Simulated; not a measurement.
Starting geometry of a relaxation of a model of amorphous Zn12Sb12S36, as a machine-learned potential (CHGNet) left it. It is a model cell: composition and starting density were chosen by hand, and all elements were melted together.

```yaml
crystal:
  lattice:
    - [11.75915, 0.00000, 0.00000]
    - [0.00000, 11.75915, 0.00000]
    - [0.00000, 0.00000, 11.75915]
  atoms:
    - { symbol: Zn, position: [0.21428, 0.32350, 0.23335] }
    - { symbol: Zn, position: [0.45791, 0.08605, 0.07695] }
    - { symbol: Zn, position: [0.15927, 0.95022, 0.68863] }
    - { symbol: Zn, position: [0.99780, 0.12358, 0.60923] }
    - { symbol: Zn, position: [0.97724, 0.09186, 0.31976] }
    - { symbol: Zn, position: [0.09738, 0.71512, 0.95177] }
    - { symbol: Zn, position: [0.89294, 0.84409, 0.14952] }
    - { symbol: Zn, position: [0.20855, 0.22683, 0.78038] }
    - { symbol: Zn, position: [0.24700, 0.50615, 0.88195] }
    - { symbol: Zn, position: [0.51274, 0.45808, 0.31007] }
    - { symbol: Zn, position: [0.78712, 0.66456, 0.41603] }
    - { symbol: Zn, position: [0.01925, 0.41377, 0.95516] }
    - { symbol: Sb, position: [0.53106, 0.38251, 0.79929] }
    - { symbol: Sb, position: [0.87058, 0.38452, 0.31376] }
    - { symbol: Sb, position: [0.43226, 0.87872, 0.75612] }
    - { symbol: Sb, position: [0.74818, 0.97901, 0.62935] }
    - { symbol: Sb, position: [0.78540, 0.58613, 0.73989] }
    - { symbol: Sb, position: [0.20533, 0.88518, 0.19335] }
    - { symbol: Sb, position: [0.45880, 0.65962, 0.56313] }
    - { symbol: Sb, position: [0.60535, 0.73926, 0.13726] }
    - { symbol: Sb, position: [0.47552, 0.12206, 0.35763] }
    - { symbol: Sb, position: [0.90024, 0.10328, 0.90253] }
    - { symbol: Sb, position: [0.28009, 0.59684, 0.18534] }
    - { symbol: Sb, position: [0.62582, 0.30555, 0.08901] }
    - { symbol: S, position: [0.14974, 0.99453, 0.38481] }
    - { symbol: S, position: [0.85340, 0.10254, 0.48333] }
    - { symbol: S, position: [0.19266, 0.12702, 0.61203] }
    - { symbol: S, position: [0.44110, 0.09399, 0.88606] }
    - { symbol: S, position: [0.61664, 0.28563, 0.31478] }
    - { symbol: S, position: [0.32543, 0.15575, 0.21334] }
    - { symbol: S, position: [0.94733, 0.55926, 0.37665] }
    - { symbol: S, position: [0.75114, 0.39697, 0.92557] }
    - { symbol: S, position: [0.94016, 0.03265, 0.13999] }
    - { symbol: S, position: [0.37348, 0.76920, 0.26505] }
    - { symbol: S, position: [0.32584, 0.38731, 0.74578] }
    - { symbol: S, position: [0.01060, 0.26416, 0.81848] }
    - { symbol: S, position: [0.26604, 0.79359, 0.66135] }
    - { symbol: S, position: [0.78918, 0.75778, 0.98386] }
    - { symbol: S, position: [0.04924, 0.27928, 0.33628] }
    - { symbol: S, position: [0.27809, 0.80326, 0.94205] }
    - { symbol: S, position: [0.56468, 0.60054, 0.75657] }
    - { symbol: S, position: [0.09838, 0.82905, 0.38610] }
    - { symbol: S, position: [0.19163, 0.40489, 0.05284] }
    - { symbol: S, position: [0.74705, 0.80296, 0.27674] }
    - { symbol: S, position: [0.77573, 0.40781, 0.61451] }
    - { symbol: S, position: [0.65488, 0.86957, 0.96894] }
    - { symbol: S, position: [0.59925, 0.58849, 0.43000] }
    - { symbol: S, position: [0.72512, 0.12294, 0.77978] }
    - { symbol: S, position: [0.96982, 0.96098, 0.74080] }
    - { symbol: S, position: [0.26603, 0.09632, 0.91785] }
    - { symbol: S, position: [0.54627, 0.49359, 0.11427] }
    - { symbol: S, position: [0.85433, 0.43477, 0.06604] }
    - { symbol: S, position: [0.81120, 0.73727, 0.60219] }
    - { symbol: S, position: [0.36574, 0.64982, 0.95661] }
    - { symbol: S, position: [0.06278, 0.57196, 0.83171] }
    - { symbol: S, position: [0.05308, 0.72391, 0.14001] }
    - { symbol: S, position: [0.52841, 0.87116, 0.56962] }
    - { symbol: S, position: [0.31490, 0.46160, 0.34389] }
    - { symbol: S, position: [0.57894, 0.01891, 0.21303] }
    - { symbol: S, position: [0.61297, 0.34625, 0.60658] }
```

Computed with PBE-D3(BJ), scalar-relativistic without spin-orbit coupling (plane waves to 420 eV, PAW). Sampling: one k-point at (1/4, 1/4, 1/4); Fermi-Dirac width 0.05 eV; no spin polarisation. The cell may change its volume and shape.

Bonds are counted up to Zn-Zn 2.93 Å, Zn-Sb 3.13 Å, Zn-S 2.70 Å, Sb-Sb 3.34 Å, Sb-S 2.88 Å, S-S 2.39 Å.

Problem. What does the relaxation do?

Solution. The energy falls by 142 meV/atom in 67 steps, and the largest force component goes from 0.92 to 0.015 eV/Å. The calculation finished and met its thresholds. The volume changes by -13.7 %, to 1403.5 Å³ (the energy change holds a step of up to some meV/atom where a fresh plane-wave basis is taken at the new cell). Stress components of up to 0.0 GPa stay. Mean coordination at one set of cut-offs (metal atoms count anions alone where O, N, F or Cl are present): Zn 3.67 to 4.08, Sb 2.75 to 3.50, S 2.47 to 2.81.

Problem. Which 6 atoms move most, and how (Å, apart from the cell's own change and a common shift)?

Solution. 
| atom | dx | dy | dz |
|---|---|---|---|
| Zn6 | 0.39 | 0.89 | -1.55 |
| Zn4 | -1.08 | 1.22 | 0.04 |
| S25 | -1.10 | -0.45 | 1.02 |
| Sb23 | -0.97 | -0.51 | 0.99 |
| S27 | -0.96 | 0.99 | -0.46 |
| S39 | -0.48 | -0.50 | -1.27 |
